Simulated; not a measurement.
# Size effect: Pt beside Mo

Pt (Fm-3m) has a bulk resistivity ρ₀ of 7.51 μΩ·cm and a mean free path ℓ of 6.21 nm. Mo (Im-3m) has a bulk resistivity ρ₀ of 5.36 μΩ·cm and a mean free path ℓ of 12.6 nm. Both at 300 K by PBEsol, DFPT electron-phonon coupling, linearised Boltzmann equation (plane waves, PAW, scalar-relativistic); third figures are kept for the arithmetic, and halving the electron mesh moves ρ₀ by up to 3 and 1 % at 300 K, and ℓ by up to 5 and 2 % (the most at any temperature). Cell of Pt: a = b = c = 2.770 Å, α = β = γ = 60.00°. On Mo: eigensolver warning.

Square wire of width d: ρ = ρ₀ {1 + (3/4)(1 − p) ℓ/d + (3/2) [R/(1 − R)] ℓ/D}, with p = 0.4, R = 0.4, D = d.

**Question.** What are ρ₀ℓ and ρ(d)?

**Answer.** With D = d the size term is Kρ₀ℓ/d, K = 0.75 × 0.6 + 1.5 × 0.4/0.60 = 1.45. Pt: ρ₀ℓ = 4.7×10⁻¹⁶ Ω·m², ρ = 7.51 + 68/d. Mo: 6.75×10⁻¹⁶ Ω·m², ρ = 5.36 + 97.9/d (μΩ·cm, d in nm).

**Question.** Where, if anywhere, do the two curves cross in favour of Pt?

**Answer.** d* = K × (67.5 − 46.6)/(7.51 − 5.36) ≈ 14.1 nm; narrower wires favour Pt. For one path shared by all states the runs give ρ₀ℓ = 3.42 and 5.87×10⁻¹⁶ Ω·m², in the same order.

**Question.** Tabulate ρL/d² for L = 1 μm against the trench width w. Take w = 9, 10, 14, 16 nm.

**Answer.** 
| w (nm) | ρ, Pt (μΩ·cm) | Ω/μm, Pt | ρ, Mo (μΩ·cm) | Ω/μm, Mo |
|---|---|---|---|---|
| 9 | 15.0 | 1850 | 16.2 | 2000 |
| 10 | 14.3 | 1430 | 15.2 | 1520 |
| 14 | 12.3 | 630 | 12.4 | 630 |
| 16 | 11.7 | 460 | 11.5 | 450 |

The line of Pt has the lower resistance at w = 9, 10, 14 nm. The line of Mo has the lower resistance at w = 16 nm. At 10, 14, 16 nm the two differ by less than the mesh changes allow to tell.

The formula is the first-order form of the Fuchs-Sondheimer and Mayadas-Shatzkes models for a square wire of an isotropic metal and fails where d lies far under ℓ. Specularity, reflection and grain size are typed assumptions. With a current-weighted ℓ the product lies above the one-path value, by more the wider the paths spread. Impurities, surface states and whether the polymorph can be grown are outside these numbers.

The missing spin-orbit coupling matters most for Pt (Fm-3m).
